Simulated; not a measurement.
# PbI₂ (R-3m, No. 166, 6 atoms in the cell; start mp-540789)

These are r²SCAN (PAW) values and carry that method's errors.

Settings: plane-wave cutoff 500 eV, 10×10×10 k mesh, Fermi–Dirac smearing 0.05 eV, scalar-relativistic PAW data made under PBE.

Cell (relaxed at this level):

Space group R-3m, hexagonal axes (No. 166); a = 4.6266 Å, b = 4.6266 Å, c = 44.0402 Å, α = 90.00°, β = 90.00°, γ = 120.00°

```tsv
atom	site	symmetry	x	y	z
Pb	3a	-3m	0.0000	0.0000	0.0000
Pb	3b	-3m	0.0000	0.0000	0.5000
I	6c	3m	0.0000	0.0000	0.1243
I	6c	3m	0.0000	0.0000	0.2910
```
(The calculation used a cell of 6 atoms; values per cell refer to that cell.)

band gap: 2.78 eV (on the SCF k mesh)

Note: the relaxation could not lower the start's symmetry, so the cell can be a saddle point above a distorted one; the cell has widely spaced layers and the level no dispersion term, so their spacing and the moduli can rest on weak binding.

Spin–orbit coupling is not included; with these elements it can move the gap by several tenths of an eV or more.

Computed values are for the static lattice.

It cost roughly 6 core-minutes of CPU time.

A start named mp-… is a Materials Project structure, which need not be a measured phase.
